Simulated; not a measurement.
Levels about the gap of amorphous zirconia (Zr16O32) (48 atoms in a cell of 626 Å³, 5.23 g/cm³; zone centre alone, so wide bands show as single levels with stretches between that a denser mesh fills), at the geometry that PBE relaxed, where it gives 0.0 GPa on a denser mesh. The participation number counts the atoms over which a state spreads; weights are charges in smoothed Voronoi cells. The levels come from a single point, so bond lengths are those of that geometry. Method of the levels: PBE, scalar-relativistic without spin-orbit coupling. Sampling: the zone centre alone; Fermi-Dirac width 0.02 eV; no spin polarisation.

It comes from a melt-quench run on a machine-learned potential (CHGNet), relaxed afterwards by DFT. O atoms were pushed apart under 1.9 Å during the dynamics, to hinder bonds among them. The hot cell started wider than the set density and was brought back towards it in steps. It is the lowest in DFT energy of 2 quenches. It is a model cell: composition and starting density were chosen by hand, and all elements were melted together. No dispersion term was used. Its density started from a set value of 4.99 and ended at 5.23 g/cm³. The simulated quench (nominally 480 K/ps over its main leg) is rapid and tends to freeze in more defects than a deposited or slowly cooled glass has. A cell of this size samples the disorder only roughly. Volume and shape were free in the relaxation.

| E - E(highest filled), eV | filling | participation number | largest on | weight O | weight Zr |
|---|---|---|---|---|---|
| -0.42 | filled | 18.1 | O, 3 neighbours | 0.94 | 0.06 |
| -0.40 | filled | 17.4 | O, 3 neighbours | 0.95 | 0.05 |
| -0.33 | filled | 15.9 | O, 3 neighbours | 0.94 | 0.06 |
| -0.30 | filled | 12.4 | O, 3 neighbours | 0.95 | 0.05 |
| -0.23 | filled | 17.4 | O, 3 neighbours | 0.94 | 0.06 |
| -0.21 | filled | 13.8 | O, 3 neighbours | 0.94 | 0.06 |
| 0.00 | filled | 10.4 | O, 3 neighbours | 0.94 | 0.06 |
| 3.69 | empty | 24.7 | Zr, 5 neighbours | 0.35 | 0.65 |
| 3.80 | empty | 20.9 | Zr, 8 neighbours | 0.33 | 0.67 |
| 3.89 | empty | 21.4 | Zr, 6 neighbours | 0.32 | 0.68 |
| 3.92 | empty | 18.5 | Zr, 5 neighbours | 0.32 | 0.68 |
| 3.99 | empty | 20.6 | Zr, 8 neighbours | 0.35 | 0.65 |
| 4.12 | empty | 23.7 | Zr, 6 neighbours | 0.37 | 0.63 |
| 4.15 | empty | 24.5 | Zr, 7 neighbours | 0.34 | 0.66 |

Most localised among these is the filled level at +0.00 eV, on a O atom, which has 3 neighbours (Zr 2.06 Å, Zr 2.07 Å, Zr 2.18 Å).
